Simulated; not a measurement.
We consider RuIn3 (P4₂/mnm, No. 136, 16 atoms in the cell; start mp-607450), described by PBEsol+SOC (plane waves, PAW).

Run with plane-wave cutoff 520 eV, 6×6×6 k mesh, Fermi–Dirac smearing 0.01 eV, PAW data made under PBE.

Cell (relaxed with PBEsol):

```yaml
crystal:
  lattice:
    - [6.98319, 0.00000, 0.00000]
    - [0.00000, 6.98319, 0.00000]
    - [0.00000, 0.00000, 7.23340]
  atoms:
    - { symbol: In, position: [0.15625, 0.15625, 0.26265] }
    - { symbol: In, position: [0.84375, 0.84375, 0.73735] }
    - { symbol: In, position: [0.34375, 0.65625, 0.76265] }
    - { symbol: In, position: [0.65625, 0.34375, 0.23735] }
    - { symbol: In, position: [0.84375, 0.84375, 0.26265] }
    - { symbol: In, position: [0.15625, 0.15625, 0.73735] }
    - { symbol: In, position: [0.65625, 0.34375, 0.76265] }
    - { symbol: In, position: [0.34375, 0.65625, 0.23735] }
    - { symbol: In, position: [0.50000, 0.00000, 0.00000] }
    - { symbol: In, position: [0.50000, 0.00000, 0.50000] }
    - { symbol: In, position: [0.00000, 0.50000, 0.50000] }
    - { symbol: In, position: [0.00000, 0.50000, 0.00000] }
    - { symbol: Ru, position: [0.65390, 0.65390, 0.00000] }
    - { symbol: Ru, position: [0.34610, 0.34610, 0.00000] }
    - { symbol: Ru, position: [0.84610, 0.15390, 0.50000] }
    - { symbol: Ru, position: [0.15390, 0.84610, 0.50000] }
```

Question: What does this level give for the band gap, smallest direct gap on the k points sampled and Γ–Γ gap?

Answer: 
- band gap = 0.18 eV (indirect)
- smallest direct gap on the k points sampled = 0.61 eV
- Γ–Γ gap = 0.92 eV

The computed numbers hold no vibrational or temperature effects.

It cost very roughly 2.7 core-hours of CPU time.

A start named mp-… is a Materials Project structure, which need not be a measured phase.
